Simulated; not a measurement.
# Ba: strain along the normal

Ba (bcc, Im-3m, 63.409 Å³/atom and stress up to 0.01 GPa in the relaxed cell) under an equal strain ε in the (001) plane with the normal axis free, as in a coherent film. PBE in a plane-wave DFT program (PAW, default set), 420 eV, 19×19×19 Γ-centred mesh, Fermi-Dirac smearing 0.10 eV.

Here s stands for strain and y for normal strain.

```
strain (%)  normal strain (%)
----------  -----------------
-3.00                       ?
-1.50                    2.03
-1.00                    1.29
-0.50                    0.63
0.00                     0.00
0.50                    -0.61
1.00                    -1.19
1.50                    -1.75
```

Using a straight line, estimate the missing y at s = -3.00 from the other rows, showing the fit.

Means: s 0, y 0.057. About the means, the sum of products is -8.7700 and the sum of squares of s is 7.0000; the slope is their ratio. Least squares gives y = 0.057 - 1.2529·s. Residuals (row less fit): 0.094, -0.020, -0.053, -0.057, -0.041, 0.006, 0.072; standard error 0.067 (degrees of freedom: 5). The slope, about -1.3, is the elastic response of the normal axis, −2C12/C11 for this plane. At the withheld row, y = 0.057 - 1.2529 × (-3.0) = 3.816%. The calculation gives 4.49%, 0.674% above the prediction (10.8 % of the range of y in the table). The row lies outside the fitted rows, so this is an extrapolation. From the scatter of the fitted rows alone, a prediction at this place has a standard error of 0.104%, so the miss is 6.5 times that.

A polynomial of degree 2 through the 12 other runs of the series gives 4.41 there, so most of the miss is curvature that the fit leaves out. In a metal these values are sensitive to mesh and smearing; energies are taken to zero smearing, stresses follow the free energy. Rows are the converged runs of the series near zero and its far end; series whose fitted rows scatter by over a few per cent of the range, as at a crossing or softening among them, aren't shown in this form, nor equations of state whose B0' disagrees with the runs' pressures. Most that stay on the fit to the last digits aren't either.
